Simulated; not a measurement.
Consider interstitial Na in monoclinic ZrO2 strained by +1.5 % along x and y, z held, charge state +1. Computed with PBE, PAW (plane waves to 420 eV).

Input file:

Input:
```yaml
crystal:
  lattice:
    - [10.53435539, 0.0, 0.0]
    - [0.0, 10.64079631, 0.0]
    - [-1.8341888, 0.0, 10.6048104]
  atoms:
    - { symbol: Zr, position: [0.136957, 0.2280693, 0.3540686] }
    - { symbol: Zr, position: [0.1386721, 0.2297738, 0.8554204] }
    - { symbol: Zr, position: [0.1373252, 0.7258908, 0.3534052] }
    - { symbol: Zr, position: [0.1382995, 0.727629, 0.8543797] }
    - { symbol: Zr, position: [0.6303494, 0.234053, 0.3490287] }
    - { symbol: Zr, position: [0.6390416, 0.2334104, 0.8496833] }
    - { symbol: Zr, position: [0.6388598, 0.7224402, 0.3553014] }
    - { symbol: Zr, position: [0.6377596, 0.7283055, 0.8519699] }
    - { symbol: Zr, position: [0.3653505, 0.269545, 0.1473434] }
    - { symbol: Zr, position: [0.3608953, 0.2703946, 0.647925] }
    - { symbol: Zr, position: [0.360704, 0.7697679, 0.1478135] }
    - { symbol: Zr, position: [0.3610691, 0.7700506, 0.6488658] }
    - { symbol: Zr, position: [0.8635196, 0.2730095, 0.1458371] }
    - { symbol: Zr, position: [0.8628457, 0.2708238, 0.6453002] }
    - { symbol: Zr, position: [0.8640003, 0.771336, 0.1447019] }
    - { symbol: Zr, position: [0.8613666, 0.769848, 0.6440732] }
    - { symbol: Zr, position: [0.3599686, 0.476414, 0.3967234] }
    - { symbol: Zr, position: [0.3624978, 0.4787234, 0.8972393] }
    - { symbol: Zr, position: [0.3440843, 0.9789913, 0.4074365] }
    - { symbol: Zr, position: [0.3621597, 0.9775533, 0.8996099] }
    - { symbol: Zr, position: [0.8637292, 0.4783732, 0.3965993] }
    - { symbol: Zr, position: [0.8635844, 0.4794636, 0.8960657] }
    - { symbol: Zr, position: [0.8637374, 0.977778, 0.3927668] }
    - { symbol: Zr, position: [0.8666978, 0.9784454, 0.8895325] }
    - { symbol: Zr, position: [0.1379749, 0.0210053, 0.1049133] }
    - { symbol: Zr, position: [0.1340903, 0.0206485, 0.6080479] }
    - { symbol: Zr, position: [0.1391601, 0.5195645, 0.1042031] }
    - { symbol: Zr, position: [0.1381152, 0.520988, 0.604756] }
    - { symbol: Zr, position: [0.6451406, 0.0273928, 0.0868976] }
    - { symbol: Zr, position: [0.6353462, 0.0232059, 0.6027212] }
    - { symbol: Zr, position: [0.6379167, 0.52136, 0.1024693] }
    - { symbol: Zr, position: [0.6363125, 0.5193597, 0.6052539] }
    - { symbol: O, position: [0.0329589, 0.0831193, 0.4230414] }
    - { symbol: O, position: [0.0365423, 0.0829141, 0.921615] }
    - { symbol: O, position: [0.0333938, 0.5835335, 0.4236807] }
    - { symbol: O, position: [0.034187, 0.5840561, 0.9234248] }
    - { symbol: O, position: [0.5159502, 0.0929349, 0.4273946] }
    - { symbol: O, position: [0.5346444, 0.0862628, 0.9199448] }
    - { symbol: O, position: [0.5340118, 0.5792195, 0.42405] }
    - { symbol: O, position: [0.5334967, 0.5851337, 0.9233152] }
    - { symbol: O, position: [0.4676413, 0.414229, 0.0764621] }
    - { symbol: O, position: [0.4658086, 0.4137566, 0.5778105] }
    - { symbol: O, position: [0.4642514, 0.9174428, 0.0780796] }
    - { symbol: O, position: [0.4620926, 0.9172405, 0.5801738] }
    - { symbol: O, position: [0.9671067, 0.41604, 0.0770252] }
    - { symbol: O, position: [0.9672745, 0.4150199, 0.5772013] }
    - { symbol: O, position: [0.9659643, 0.9159487, 0.0744585] }
    - { symbol: O, position: [0.961819, 0.9161645, 0.5760007] }
    - { symbol: O, position: [0.4680365, 0.3359889, 0.3261139] }
    - { symbol: O, position: [0.4667876, 0.3354576, 0.8268761] }
    - { symbol: O, position: [0.4554214, 0.8244527, 0.3319314] }
    - { symbol: O, position: [0.4665741, 0.8341174, 0.8287845] }
    - { symbol: O, position: [0.9662533, 0.3342075, 0.3265659] }
    - { symbol: O, position: [0.9657335, 0.3335173, 0.8271461] }
    - { symbol: O, position: [0.9667268, 0.832445, 0.3266476] }
    - { symbol: O, position: [0.9672092, 0.8329245, 0.8251325] }
    - { symbol: O, position: [0.0333791, 0.1655711, 0.1724446] }
    - { symbol: O, position: [0.0324526, 0.1656449, 0.6732319] }
    - { symbol: O, position: [0.0335435, 0.6641358, 0.1731249] }
    - { symbol: O, position: [0.033353, 0.6650715, 0.672969] }
    - { symbol: O, position: [0.5354838, 0.1582137, 0.1770443] }
    - { symbol: O, position: [0.5328911, 0.1665595, 0.6746517] }
    - { symbol: O, position: [0.5329361, 0.6646856, 0.1745024] }
    - { symbol: O, position: [0.5328469, 0.665535, 0.6725853] }
    - { symbol: O, position: [0.2260507, 0.3698942, 0.4901936] }
    - { symbol: O, position: [0.2274181, 0.3712228, 0.9904843] }
    - { symbol: O, position: [0.2200648, 0.8693261, 0.4942176] }
    - { symbol: O, position: [0.2275386, 0.8708683, 0.9924579] }
    - { symbol: O, position: [0.7269393, 0.3734014, 0.4898805] }
    - { symbol: O, position: [0.7267054, 0.3740128, 0.9894143] }
    - { symbol: O, position: [0.7192183, 0.8818531, 0.4772455] }
    - { symbol: O, position: [0.7283825, 0.8749259, 0.9825832] }
    - { symbol: O, position: [0.2745392, 0.1276468, 0.012971] }
    - { symbol: O, position: [0.2689755, 0.1262022, 0.5139186] }
    - { symbol: O, position: [0.2744108, 0.6277702, 0.0113661] }
    - { symbol: O, position: [0.2741806, 0.6272124, 0.5108529] }
    - { symbol: O, position: [0.779995, 0.1329259, 0.002298] }
    - { symbol: O, position: [0.7705166, 0.1289449, 0.5061035] }
    - { symbol: O, position: [0.7731703, 0.630559, 0.0100151] }
    - { symbol: O, position: [0.773105, 0.6274121, 0.5105392] }
    - { symbol: O, position: [0.273211, 0.1198305, 0.2638025] }
    - { symbol: O, position: [0.273304, 0.121471, 0.7631715] }
    - { symbol: O, position: [0.2728023, 0.6189391, 0.260103] }
    - { symbol: O, position: [0.2735872, 0.6217505, 0.7612037] }
    - { symbol: O, position: [0.7786843, 0.1176569, 0.258206] }
    - { symbol: O, position: [0.7734106, 0.1213622, 0.7558708] }
    - { symbol: O, position: [0.7732786, 0.6202258, 0.2606242] }
    - { symbol: O, position: [0.773424, 0.6208342, 0.7600812] }
    - { symbol: O, position: [0.2271688, 0.3757061, 0.2400669] }
    - { symbol: O, position: [0.226243, 0.3784135, 0.7405101] }
    - { symbol: O, position: [0.2232086, 0.877991, 0.2421351] }
    - { symbol: O, position: [0.2257902, 0.8784238, 0.7429747] }
    - { symbol: O, position: [0.7264158, 0.3779223, 0.2398192] }
    - { symbol: O, position: [0.7268224, 0.3776094, 0.7390586] }
    - { symbol: O, position: [0.7250771, 0.8769951, 0.2212876] }
    - { symbol: O, position: [0.7263827, 0.8770477, 0.7345702] }
    - { symbol: Na, position: [0.556029, -0.0207005, 0.278186] }
  symmetry: { detect: false }
basis:
  ecutwfc: 420
  ecutrho_ratio: 4
  xc_grid: 2
kpoints:
  mp_grid: { grid: [1, 1, 1] }
hamiltonian:
  xc: pbe
  dispersion: none
  pseudopotentials: { kind: paw }
total_charge: 1
scf:
  occupations: { method: fermi_dirac, width: 0.01 }
  n_extra_bands: 27
  lower_state_search: "off"
relax:
  f_tol: 0.025
  max_steps: 70
  adjacent_minimum: "off"
  escape_saddle: false
output:
  forces: true
```

Output (shortened: later set-up and iteration lines, positions, band rows cut):

```
Relaxation: its limit of steps is 70 (relax.max_steps)
WARN dft: RAYON_NUM_THREADS=4 ignored (pool sized by the plan → 4); use --threads N
Pseudopotentials: kind: paw
Pseudopotential: Zr, paw, valence charge 12
Pseudopotential: O, paw, valence charge 6
Pseudopotential: Na, paw, valence charge 9
Functional definition: PBE
Crystal: 97 atoms, lattice volume = 1188.735 Å³
Basis set: ecut = 420 eV, 23221 PW (Γ), exchange–correlation on 144×144×144 points (8 copies of the dense FFT grid, shifted against one another)
Bands: 415, of which v1, the nominal top of the filled ones, is band 388 counted from 1 (387 counted from 0)
Symmetry: 1 space group operations
k-points: 1
Initial density: superposition of atomic densities (neutral atoms scaled as one to the charged cell's electrons …
Initial wavefunctions: pseudopotential atomic-orbital guess
Eigensolver: davidson (1 slots, one band per worker (no LLC map))
Functional: x = pbe(κ = 0.804, μ = 0.2195149727645171), c = pbe(β = 0.06672455060314922)
SCF iter   1: F=—  HF=-171864.897999 eV  |F-HF|=—  |Δ(HF+E_count)|=         —  Δρ=3.85e-3  dr2=8.33e-2  ethr=1.77e-3  ⟨swp⟩=5.0  Hψ=1635  notcnv=0
all-band conjugate gradients solve this SCF's bands
preconditioner: auto → Resta (q_TF=auto, 2.541 Å⁻¹)
SCF iter   2: F=—  HF=-171864.887652 eV  |F-HF|=—  |Δ(HF+E_count)|=   1.03e-2  Δρ=1.86e-3  dr2=1.83e-2  ethr=1.07e-5  ⟨swp⟩=2.0  Hψ=911  notcnv=0  defer=21
SCF iter   3: F=—  HF=-171864.891769 eV  |F-HF|=—  |Δ(HF+E_count)|=   4.12e-3  Δρ=8.16e-4  dr2=4.51e-3  ethr=2.36e-6  ⟨swp⟩=2.0  Hψ=621  notcnv=0  defer=21
SCF iter   4: F=—  HF=-171864.896318 eV  |F-HF|=—  |Δ(HF+E_count)|=   4.55e-3  Δρ=1.44e-4  dr2=1.89e-4  ethr=5.81e-7  ⟨swp⟩=2.0  Hψ=656  notcnv=0  defer=21
SCF iter   5: F=—  HF=-171864.896431 eV  |F-HF|=—  |Δ(HF+E_count)|=   1.13e-4  Δρ=6.86e-5  dr2=5.03e-5  ethr=2.43e-8  ⟨swp⟩=2.0  Hψ=782  notcnv=0  defer=21
SCF iter   6: F=-171864.896428 eV  HF=-171864.896432 eV  |F-HF|=3.57e-6  |Δ(HF+E_count)|=   2.21e-7  Δρ=3.25e-5  dr2=1.21e-5  ethr=2.01e-9  ⟨swp⟩=4.0  Hψ=1294  notcnv=0
SCF 1 converged in 6 iterations: F = -171864.896428 eV  dr2 = 1.21e-5
relax step   1: F+E_penalty+E_count = -171864.89642800 eV  Δ(F+E_penalty+E_count) = +0.000e0 eV  max|allowed force component| = 1.545e0 eV/Å  Δτ_max = 0.0000 Å  (6 SCF iters, dr2 threshold 1.56e-5 eV, accepted)
density extrapolation: transplant  |δρ|_rms = 4.725e-2 e/Å³  SAD shift = 7.971e-2 e/Å³
SCF 2 converged in 6 iterations: F = -171865.153890 eV  dr2 = 3.47e-5
relax step   2: F+E_penalty+E_count = -171865.15388962 eV  Δ(F+E_penalty+E_count) = -2.575e-1 eV  max|allowed force component| = 7.018e-1 eV/Å  Δτ_max = 0.1099 Å  (6 SCF iters, dr2 threshold 1.00e-4 eV, accepted)
density extrapolation: transplant  |δρ|_rms = 4.730e-2 e/Å³  SAD shift = 3.406e-2 e/Å³
SCF 3 converged in 5 iterations: F = -171865.334505 eV  dr2 = 1.11e-5
relax step   3: F+E_penalty+E_count = -171865.33450525 eV  Δ(F+E_penalty+E_count) = -1.806e-1 eV  max|allowed force component| = 2.459e-1 eV/Å  Δτ_max = 0.0408 Å  (5 SCF iters, dr2 threshold 3.08e-5 eV, accepted)
density extrapolation: transplant  |δρ|_rms = 4.729e-2 e/Å³  SAD shift = 9.637e-2 e/Å³
SCF 4 converged in 7 iterations: F = -171865.422675 eV  dr2 = 1.40e-6
relax step   4: F+E_penalty+E_count = -171865.42267510 eV  Δ(F+E_penalty+E_count) = -8.817e-2 eV  max|allowed force component| = 8.971e-2 eV/Å  Δτ_max = 0.0836 Å  (7 SCF iters, dr2 threshold 7.43e-6 eV, accepted)
density extrapolation: transplant  |δρ|_rms = 4.745e-2 e/Å³  SAD shift = 2.610e-2 e/Å³
SCF 5 converged in 7 iterations: F = -171865.430645 eV  dr2 = 9.35e-8
relax step   5: F+E_penalty+E_count = -171865.43064502 eV  Δ(F+E_penalty+E_count) = -7.970e-3 eV  max|allowed force component| = 2.368e-2 eV/Å  Δτ_max = 0.0304 Å  (7 SCF iters, dr2 threshold 9.88e-7 eV, accepted)
SCF 6 converged in 3 iterations: F = -171865.430645 eV  dr2 = 1.45e-8
relax step   6: F+E_penalty+E_count = -171865.43064506 eV  Δ(F+E_penalty+E_count) = -3.778e-8 eV  max|allowed force component| = 2.367e-2 eV/Å  Δτ_max = 0.0000 Å  (3 SCF iters, accepted)
SCF converged after 3 iterations
Stability not checked (too_few_readings)
Free energy (F): -171865.430645 eV
Harris-Foulkes:  -171865.430645 eV  (|F-HF|=1.72e-8)
Internal energy: -171865.430645 eV  (E = F + TS)
E sigma→0 (E₀):  -171865.430645 eV
Fermi energy:    11.614848 eV
--- Per-component energies (eV) ---
  E_band       = -3576.118815
  E_kinetic    = 21997.467971
  E_local      = -43014.443526  (includes V_loc(G=0)·N_el)
  E_nonlocal   = 5596.416877
  E_hartree    = 14456.618244
  E_xc         = -9978.567158
  E_vxc        = -12241.315688  (∫ρ·V_xc dr)
  E_paw        = -104857.108063  (= ΣΔE_a)
  E_vpaw       = -4827.643958  (= ΣTr[D̂ρ^β])
  E_aug_tail   = 0.158531  (compensation charges beyond the density's cutoff)
  E_ewald      = -56065.973520
  E_smearing   = -0.000000  (= −TS)
  E_closure    = -0.000000  (closes the sum)
  E_deformation_potential = 19.411811  (in the stress; not in F)
  Σ components = -171865.430645   (vs F -171865.430645, Δ=0.00e0)
  [band-id]    e_kinetic+e_local+e_nonlocal+2·e_hartree+e_vxc+e_vpaw+e_augmentation_tail = -3576.123306   (vs E_band -3576.118815, Δ=-4.49e-3)
--- Forces (eV/Å), atoms counted from 1 ---
  atom   1  Zr    -0.00103284    -0.00069164     0.00513506
  atom   2  Zr     0.00144103    -0.00289594    -0.00491479
  atom   3  Zr    -0.00548097     0.00766589    -0.00398625
  atom   4  Zr     0.00282040     0.00800061    -0.00192799
  atom   5  Zr     0.01326760    -0.01072919    -0.00098397
  atom   6  Zr    -0.00354773    -0.00444658    -0.00599248
  atom   7  Zr    -0.00171809     0.00404082     0.01080431
  atom   8  Zr     0.00090209     0.00383141    -0.00349739
  atom   9  Zr    -0.00429753     0.01141635    -0.01612885
  atom  10  Zr     0.01465394    -0.00565290     0.01526799
  atom  11  Zr     0.01356594     0.00144356    -0.00392575
  atom  12  Zr     0.00896684     0.00268867     0.01145171
  atom  13  Zr    -0.00623985    -0.00516005    -0.01014534
  atom  14  Zr    -0.00427606    -0.01238882     0.00690180
  atom  15  Zr    -0.00577151    -0.00990605    -0.00842923
  atom  16  Zr    -0.01049035     0.00239485    -0.00149254
  atom  17  Zr     0.00962377     0.00654516     0.00842073
  atom  18  Zr     0.01094671     0.00458906    -0.00585189
  atom  19  Zr     0.01148200    -0.00151823     0.00250757
  atom  20  Zr     0.01160621     0.00037852    -0.00622706
  atom  21  Zr    -0.00734841     0.01621816     0.00026381
  atom  22  Zr    -0.00333450     0.00529196    -0.00178660
  atom  23  Zr    -0.01489766    -0.00200511    -0.00976497
  atom  24  Zr    -0.00279913    -0.01236305    -0.00745500
  atom  25  Zr    -0.00062800    -0.01390350    -0.00878722
  atom  26  Zr     0.00016642    -0.00715717     0.00765410
  atom  27  Zr    -0.00321108     0.00266939    -0.01591138
  atom  28  Zr    -0.00037135     0.00594100     0.00829371
  atom  29  Zr     0.01423684    -0.01058781    -0.02366605
  atom  30  Zr    -0.00180896    -0.00396669     0.01235975
  atom  31  Zr     0.00321700     0.00791765    -0.00462112
  atom  32  Zr    -0.00003318     0.00870716     0.00644703
  atom  33  O      0.00649857     0.00788471    -0.00530158
  atom  34  O      0.00001143     0.00067366     0.00684366
  atom  35  O      0.00056392    -0.00313417     0.00162541
  atom  36  O     -0.00474743    -0.00939131     0.01047369
  atom  37  O     -0.00460999     0.00052605    -0.01473363
  atom  38  O     -0.00103971     0.00031157    -0.00029368
  atom  39  O     -0.00918952    -0.00745745    -0.00048531
  atom  40  O     -0.00439870    -0.00499121     0.00763068
  atom  41  O     -0.00921490    -0.01266444     0.00556637
  atom  42  O     -0.00617114     0.00588133    -0.00942686
  atom  43  O      0.00226374    -0.00045225     0.00077583
  atom  44  O     -0.00668538     0.00592886    -0.01271572
  atom  45  O      0.00171421     0.00053987     0.00035666
  atom  46  O      0.00513707     0.00466487    -0.00560770
  atom  47  O      0.00246578     0.00403350     0.00384009
  atom  48  O      0.00687181     0.00222885    -0.00263682
  atom  49  O     -0.00703876    -0.00325677     0.00125694
  atom  50  O     -0.00666437     0.00351357    -0.00526802
  atom  51  O     -0.00883401     0.00830224     0.00304818
  atom  52  O     -0.00301915    -0.00096521    -0.00387291
  atom  53  O      0.00632598    -0.00461141     0.00032362
  atom  54  O      0.00156851    -0.00220021    -0.00405667
  atom  55  O      0.01086585    -0.00721326    -0.00485237
  atom  56  O     -0.00599092     0.00215247    -0.00057771
  atom  57  O     -0.00135269     0.00600862     0.00817623
  atom  58  O      0.00110255     0.00343938     0.00374342
  atom  59  O      0.00288866     0.00199922     0.00298894
  atom  60  O      0.00181154    -0.00454513    -0.00228817
  atom  61  O     -0.02345925     0.01397200     0.01094589
  atom  62  O     -0.00549450     0.00407334    -0.00256143
  atom  63  O      0.00208599    -0.00066849     0.00021185
  atom  64  O     -0.00011369    -0.00076404     0.00032881
  atom  65  O     -0.00784048    -0.00191148    -0.00801669
  atom  66  O     -0.00486714    -0.00342158     0.00664811
  atom  67  O     -0.00102756    -0.00326636    -0.00737946
  atom  68  O     -0.00734414     0.00211550     0.00434751
  atom  69  O     -0.00370954     0.00011560    -0.00378900
  atom  70  O     -0.00166968     0.00473370     0.00440589
  atom  71  O      0.00653554    -0.00742882    -0.00705927
  atom  72  O     -0.00411912     0.00201707     0.00620502
  atom  73  O      0.00552275     0.00628285     0.00933629
  atom  74  O      0.00347504     0.00064075    -0.00400092
  atom  75  O     -0.00094610    -0.00191805     0.00250685
  atom  76  O      0.00218470    -0.00722924    -0.00546765
  atom  77  O      0.00359719     0.00252280     0.00267757
  atom  78  O      0.00646588     0.00389046    -0.00122858
  atom  79  O      0.00603650     0.00570387     0.00795442
  atom  80  O      0.01021149    -0.01014448    -0.00014115
  atom  81  O      0.00741313    -0.00220918     0.00456080
  atom  82  O      0.00215271     0.00058953    -0.00057021
  atom  83  O      0.00150013    -0.00599266     0.00720459
  atom  84  O      0.00329351    -0.00478821    -0.00299328
  atom  85  O     -0.00195430    -0.00523754     0.00567898
  atom  86  O      0.00443050     0.00053294     0.00126104
  atom  87  O      0.01120085    -0.00742055     0.00053848
  atom  88  O      0.00638935    -0.00373272     0.00195090
  atom  89  O     -0.00092325    -0.00769704    -0.00047867
  atom  90  O     -0.00658553    -0.00008002    -0.00057121
  atom  91  O     -0.00287030     0.00720509     0.00447219
  atom  92  O     -0.00618004     0.00349815    -0.00027567
  atom  93  O     -0.00406266    -0.00441980     0.00393573
  atom  94  O     -0.00227903     0.00071192    -0.00123911
  atom  95  O     -0.00596129     0.01667219     0.00717411
  atom  96  O     -0.00205886    -0.00135099     0.00278135
  atom  97  Na     0.00031883     0.01080448     0.01616122
  max |Σ_I F_I| component: 9.02e-5 eV/Å
--- Band table ---
  band table: none
--- Relaxed structure (6 steps of the walk, 6 accepted, 0 SCFs on fresh bases) ---
  F+E_penalty+E_count = -171865.43064506 eV   max|allowed force component| = 2.367e-2 eV/Å
```
